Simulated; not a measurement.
Consider MoSi2 (space group I4/mmm, No. 139; a = 3.2022 Å, c = 7.8195 Å). Axes: x, y, z lie along a, b, c of the conventional cell.

Level of theory: plane-wave PAW DFT at the r2SCAN level (unnamed code 500 eV), no spin-orbit coupling, earlier PAW set.

Base values:

The pressure comes out as 0.0 GPa and the volume per atom is 13.36 Å³.

The change: biaxial strain +2.18 %, plane normal [001], relaxed out of plane (Cartesian); in-plane vectors clamped, the third vector and the atoms free.

Problem. Estimate the effect on the energy relative to the base.

Solution. The energy rises by 19 meV/atom.

Problem. What happens to the pressure?

Solution. The pressure (mean of the normal stresses, compression positive) goes from zero to -6.6 GPa.

Problem. What happens to the volume per atom?

Solution. The volume per atom grows by 0.493 Å³, from 13.36 Å³ to 13.86 Å³.

Both cells are metallic and were solved on the same k-mesh. Without a gap, meshes like the base's 14×14×14 leave anisotropic stresses uncertain by several tenths of a GPa, and small strain energies with them. Whether these cells are dynamically stable was not tested. The final runs are not spin-polarised.
